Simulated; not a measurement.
Here is the system:

```yaml
crystal:
  lattice:
    - [0.00000, 2.83176, 2.90255]
    - [2.83176, 0.00000, 2.90255]
    - [2.83176, 2.83176, 0.00000]
  atoms:
    - { symbol: Be, position: [0.00000, 0.00000, 0.00000] }
    - { symbol: Te, position: [0.25000, 0.25000, 0.25000] }
```

No spin polarisation.

Level of theory: PBE, without spin-orbit coupling. Γ-centred 10×10×10 mesh, Fermi–Dirac width 0.05 eV.

Task: What is the computed stress (xx, yy, zz, yz, xz, xy; compression positive)?

Result: (-0.82, -0.82, -2.33, 0.00, 0.00, 0.00) GPa.

Task: Estimate the gap character.

Result: Indirect, Γ → X.

Task: Estimate the valence-band top at Γ (three highest levels, from the VBM).

Result: 0.00, 0.00, -0.13 eV.

Spin-orbit coupling, missing from the scalar runs, can matter with Te. The cells carry an imposed strain or load. No phonon test of stability was made. The cell was made from BeTe in the zinc blende structure (space group F-43m, No. 216) by this change: uniaxial strain ε_zz = +2.50 %.
